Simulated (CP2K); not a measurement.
```xyz
2
Lattice="3.7677 0.0000 0.0000 1.8838 3.2629 0.0000 1.8838 1.0876 3.0763" Properties=species:S:1:pos:R:3 pbc="T T T"
Zn     0.0400     0.0231     0.0163
S      1.8838     1.0876     0.7691
```

Computed with PBE, GAPW, pob-TZVP-rev2 basis, all electrons, non-relativistic (CP2K).

The set-up and first iterations of a CP2K log for ZnS (R3m, 2 atoms in the cell):

```
 GLOBAL| Method name                                                        CP2K
 GLOBAL| Project name                                                        zns
 GLOBAL| Run type                                                   ENERGY_FORCE

 CELL| Volume [angstrom^3]:                                            37.818823
 CELL| Vector a [angstrom]:       3.768     0.000     0.000   |a| =     3.767683
 CELL| Vector b [angstrom]:       1.884     3.263     0.000   |b| =     3.767683
 CELL| Vector c [angstrom]:       1.884     1.088     3.076   |c| =     3.767682
 CELL| Angle (b,c), alpha [degree]:                                    60.000007
 CELL| Angle (a,c), beta  [degree]:                                    60.000004
 CELL| Angle (a,b), gamma [degree]:                                    60.000005
 CELL| Numerically orthorhombic:                                              NO
   [... lines left out ...]
 BRILLOUIN| K-point symmetry accuracy                               0.100000E-05
 BRILLOUIN| K-Point point group symmetrization                               OFF
 BRILLOUIN| Wavefunction type                                            COMPLEX
 BRILLOUIN| List of Kpoints [2 Pi/Bohr]                                       14
 BRILLOUIN| Number           Weight            X              Y              Z
 BRILLOUIN|     1           0.07407       -0.33333       -0.33333       -0.33333
 BRILLOUIN|     2           0.07407       -0.33333       -0.33333        0.00000
 BRILLOUIN|     3           0.07407       -0.33333       -0.33333        0.33333
   [... 11 lines left out ...]
 *******************************************************************************

 Extrapolation method: initial_guess

 Re-scaling the density matrix to get the right number of electrons
                  # Electrons              Trace(P)               Scaling factor
                           46                46.000                        1.000

 Number of electrons:                                                         46
 Number of occupied orbitals:                                                 23
 Number of molecular orbitals:                                                31

 Number of orbital functions:                                                 62
 Number of independent orbital functions:                                     62
 SCF WAVEFUNCTION OPTIMIZATION

  Step     Update method      Time    Convergence         Total energy    Change
     1 NoMix/Diag. 0.20E+00      -     3.41286566     -2177.4712496252 -2.18E+03
     2 Broy./Diag. 0.20E+00      -     0.07042058     -2178.1951769687 -7.24E-01
     3 Broy./Diag. 0.20E+00      -     0.05544494     -2177.6844248348  5.11E-01
     4 Broy./Diag. 0.20E+00      -     0.09328598     -2176.5752350905  1.11E+00
     5 Broy./Diag. 0.20E+00      -     0.16735967     -2178.0971220421 -1.52E+00
     6 Broy./Diag. 0.20E+00      -     0.81725781     -2174.6881846853  3.41E+00
```

How does the run end?

The run ended unconverged after 100 iterations. It gives no final result for the task that was set. The log goes on:

```
   [... 90 lines left out ...]
    97 Broy./Diag. 0.20E+00      -    10.27901177     -2195.1860458264 -4.95E+01
    98 Broy./Diag. 0.20E+00      -    10.27918691     -2145.6384466708  4.95E+01
    99 Broy./Diag. 0.20E+00      -    10.27917281     -2195.1849087155 -4.95E+01
   100 Broy./Diag. 0.20E+00      -    10.27935691     -2145.6373931981  4.95E+01
  Leaving inner SCF loop after reaching   100 steps.

  Overlap energy of the core charge distribution:               0.00000000000046
  Self energy of the core charge distribution:               -918.66499976557634
  Core Hamiltonian energy:                                  -1269.34395988489405
  Hartree energy:                                              65.25362664029645
  Exchange-correlation energy:                                -16.83546069985989

  GAPW| Exc from hard and soft atomic rho1:                   -86.18014655708608
  GAPW| local Eh = 1 center integrals:                         80.13354706900105
  Electronic entropic energy:                                  -0.00022777113115
  Fermi energy:                                                 0.60970640854214

  Total energy:                                             -2145.63739319811884
  Total energy (extrapolated to T->0):                      -2145.63727931255335

   [... lines left out ...]
 * /| |                                                                        *
 * / \                                                            qs_scf.F:702 *
 *******************************************************************************

 ===== Routine Calling Stack =====

            4 scf_env_do_scf
            3 qs_energies
            2 qs_forces
            1 CP2K
Abort(1) on node 0 (rank 0 in comm 0): application called MPI_Abort(MPI_COMM_WORLD, 1) - process 0
```

The starting cell has typed, rounded lattice constants, without a prior relaxation at this level. Its lattice was rescaled by up to half a per cent. One atom was moved a little off its site on purpose. For this run, on top of that: lattice scaled by 0.98. Values carry the incompleteness of an atom-centred basis.

The run was DFT PBE, GAPW, pob-TZVP-rev2 basis, all electrons, non-relativistic. Main settings of its input:

| setting | value |
|---|---|
| CUTOFF | 400 Ry |
| REL_CUTOFF | 50 Ry |
| SMEAR/METHOD | FERMI_DIRAC |
| ELECTRONIC_TEMPERATURE | 232.09 K |
| KPOINTS/SCHEME | MONKHORST-PACK 3 3 3 |
| XC_FUNCTIONAL | PBE |
| Zn/BASIS_SET | pob-TZVP-rev2 |
| Zn/POTENTIAL | ALL |
| S/BASIS_SET | pob-TZVP-rev2 |
| S/POTENTIAL | ALL |
| METHOD | GAPW |
| EPS_DEFAULT | 1e-10 |
